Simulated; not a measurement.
Partial pair distribution functions of a relaxed model of amorphous carbon (C$_{80}$), broadened by 0.06 Å; density 2.03 g/cm³. Computed with PBE-D3(BJ), scalar-relativistic without spin-orbit coupling (plane waves to 420 eV, PAW). In the spin-polarised cell the level spacing at the Fermi energy can part levels of unlike spin.

A CHGNet melt-quench gave the starting glass, which DFT then relaxed. The hot cell started wider than the set density and was brought back towards it in steps. It is the lowest in DFT energy of 2 quenches. It is a model cell: composition and starting density were chosen by hand, and all elements were melted together. The geometry includes D3(BJ) dispersion. A short ab initio anneal came between quench and relaxation. Its density started from a set value of 2.21 and ended at 2.03 g/cm³. The quench (nominally 410 K/ps over its main leg) was far faster than any real one, so the model tends to hold more defects than a real film. A cell of this size samples the disorder only roughly. The volume was free in the relaxation, at fixed shape. Stress components on the final sampling reach 4.8 GPa. On a 2×2×2 Γ-centred mesh force components of up to 0.54 eV/Å stay, since the relaxation ran on one k-point at (1/4, 1/4, 1/4).

| r (Å) | g C-C |
|---|---|
| 1.15 | 0.00 |
| 1.25 | 0.31 |
| 1.35 | 3.58 |
| 1.45 | 5.77 |
| 1.55 | 1.77 |
| 1.65 | 0.16 |
| 1.75 | 0.00 |
| 1.85 | 0.00 |
| 1.95 | 0.00 |
| 2.05 | 0.01 |
| 2.15 | 0.22 |
| 2.25 | 0.93 |
| 2.35 | 1.71 |
| 2.45 | 1.97 |
| 2.55 | 1.64 |
| 2.65 | 1.01 |
| 2.75 | 0.78 |
| 2.85 | 0.57 |
| 2.95 | 0.45 |
| 3.05 | 0.34 |
| 3.15 | 0.44 |
| 3.25 | 0.54 |
| 3.35 | 0.69 |
| 3.45 | 0.71 |
| 3.55 | 0.96 |
| 3.65 | 1.37 |
| 3.75 | 1.39 |
| 3.85 | 1.26 |
| 3.95 | 1.05 |
| 4.05 | 0.92 |
| 4.15 | 1.00 |
| 4.25 | 0.91 |
| 4.35 | 0.96 |
| 4.45 | 1.11 |
| 4.55 | 1.23 |

Within 1.72 Å each C has 3.05 C neighbours on average.
